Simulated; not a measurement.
Checking a run of the unnamed code on NaCuSe (P4/nmm, 6 atoms in the cell). The aim is a self-consistent single point with DFT, revPBE, plane waves, default PAW files made with PBE.

Cell that was meant: a = 4.1000 Å, b = 4.1000 Å, c = 6.8200 Å, α = 90.00°, β = 90.00°, γ = 90.00°.

Part of the input:

Unnamed-code input:
```yaml
    - { symbol: Na, position: [0.000000, 0.500000, 0.849000] }
    - { symbol: Cu, position: [0.000000, 0.000000, 0.500000] }
    - { symbol: Cu, position: [0.500000, 0.500000, 0.500000] }
basis:
  ecutrho_ratio: 2
kpoints:
  mp_grid: { grid: [4, 4, 3] }
hamiltonian:
```

Output, abridged:

```
WARN basis.ecutwfc = 420 eV, the default
   [... lines left out ...]
PAW frozen core: Cu, regenerated for the run's functional, and the local potential with it
Initial density: superposition of atomic densities (neutral atoms: chi_scale 0, normalization atom), corrected by the library's trained network
Initial wavefunctions: pseudopotential atomic-orbital guess
Eigensolver: davidson
Functional: x = revpbe(κ = 1.245, μ = 0.2195149727645171), c = pbe(β = 0.06672455060314922)
SCF iter   1: F=—  HF=-27184.729214 eV  |F-HF|=—  |Δ(HF+E_count)|=         —  Δρ=6.73e-3  dr2=3.66e-2  ethr=1.77e-3  ⟨swp⟩=6.3  Hψ=2118  notcnv=0  defer=1
all-band conjugate gradients solve this SCF's bands
preconditioner: auto → LDOS
SCF iter   2: F=—  HF=-27184.735338 eV  |F-HF|=—  |Δ(HF+E_count)|=   6.12e-3  S|Δr|=    0.00e0  Δρ=7.89e-3  dr2=4.01e-2  ethr=4.16e-5  ⟨swp⟩=2.0  Hψ=1324  notcnv=0  defer=14
   [... lines left out ...]
SCF iter   5: F=—  HF=-27184.723548 eV  |F-HF|=—  |Δ(HF+E_count)|=   2.92e-4  S|Δr|=    0.00e0  Δρ=2.80e-4  dr2=5.74e-5  ethr=1.69e-6  ⟨swp⟩=2.0  Hψ=734  notcnv=0  defer=14
SCF iter   6: F=—  HF=-27184.723915 eV  |F-HF|=—  |Δ(HF+E_count)|=   3.67e-4  S|Δr|=    0.00e0  Δρ=3.90e-5  dr2=1.44e-6  ethr=6.53e-8  ⟨swp⟩=2.0  Hψ=885  notcnv=0  defer=14
SCF iter   7: F=-27184.723916 eV  HF=-27184.723916 eV  |F-HF|=5.08e-8  |Δ(HF+E_count)|=   7.97e-7  S|Δr|=    0.00e0  Δρ=6.14e-6  dr2=2.55e-8  ethr=1.14e-10  ⟨swp⟩=8.2  Hψ=2987  notcnv=0
SCF 1 converged in 7 iterations: F = -27184.723916 eV  dr2 = 2.55e-8
Stability not checked (fill_not_monotonic)
Free energy (F): -27184.723916 eV
Internal energy: -27184.733984 eV  (E = F + TS)
E sigma→0 (E₀):  -27184.727272 eV
Entropy (-TS):   0.010068 eV (1.678 meV/atom)
Fermi energy:    8.891784 eV
--- Forces (eV/Å), atoms counted from 1 ---
  atom   1  Se    -0.00000000     0.00000000     0.08527464
  atom   2  Se    -0.00000000     0.00000000    -0.08527464
  atom   3  Na     0.00000000     0.00000000     0.20642762
   [... lines left out ...]
  P = ⅓ Tr σ = 2.4970 GPa (24.970 kbar)
  The stress holds the Pulay correction, which leaves out the density cutoff's part. Without it, at fixed plane waves, as pw.x and ABINIT print it …
   [... lines left out ...]
```

Question: Is this run sound? If not, what is wrong?

Answer: The run is not sound. The fault is a density cutoff or grid that is too coarse. The density and potential grid has to resolve products of orbitals and any augmentation charge. To fix it, restore the density cutoff. The run converged in 7 iterations without an error; against the sound input the free energy falls by 6.8 meV/atom, the pressure goes from 2.10 to 2.50 GPa and the largest force hardly changes (0.210 to 0.206 eV/Å). The full log also holds (shortened here): “WARN basis.ecutrho_ratio = 2 (ecutrho = 840 eV) is below the records' recommended cutoff”. At a fixed set of plane waves, without the program's Pulay estimate, the pressure is 2.46 GPa against 2.06 GPa.

An input that runs soundly differs in these lines (not the only fix; some lines may just follow from the change or write a value another way):
```diff
-basis:
-  ecutrho_ratio: 2
```

With that input, the run converged in 7 iterations: free energy E − TS (on the zero of these files) -27184.6831 eV; pressure 2.10 GPa; largest force (vector length) 0.210 eV/Å (DFT, revPBE, plane waves, default PAW files made with PBE).

On the sound input: the starting cell comes from a database of published, mostly measured structures (it also holds non-ambient and calculated ones), without a prior relaxation at this level. Spin polarisation is off. The unnamed code's pressure includes its estimate of the finite-basis (Pulay) stress. A gap is left out here, as mesh or smearing make it unsure.
